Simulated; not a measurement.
Cubic perovskite CsPbF3, treated with r²SCAN+SOC (plane waves, PAW).

Numerical settings: plane-wave cutoff 560 eV, 8×8×8 k mesh, Fermi–Dirac smearing 0.01 eV, PAW data made under PBE.

Properties against volume:

| V (Å³/atom) | P (GPa) | direct gap at Γ (eV) | smallest gap on the k mesh (eV) |
|---|---|---|---|
| 21.173 | 3.30 | 8.910 | 1.784 |
| 21.623 | 2.07 | 8.876 | 1.882 |
| 22.074 | 0.97 | 8.842 | 1.973 |
| 22.524 | 0.00 | 8.793 | 2.057 |
| 22.975 | -0.87 | 8.674 | 2.136 |
| 23.425 | -1.64 | 8.559 | 2.208 |
| 23.875 | -2.33 | 8.449 | 2.275 |

The fundamental gap (2.06 eV at the equilibrium volume, with added k points) lies elsewhere than Γ–Γ.

Note: the relaxation could not lower the start's symmetry, so the cell can be a saddle point above a distorted one.

The program is an electronic-structure code.
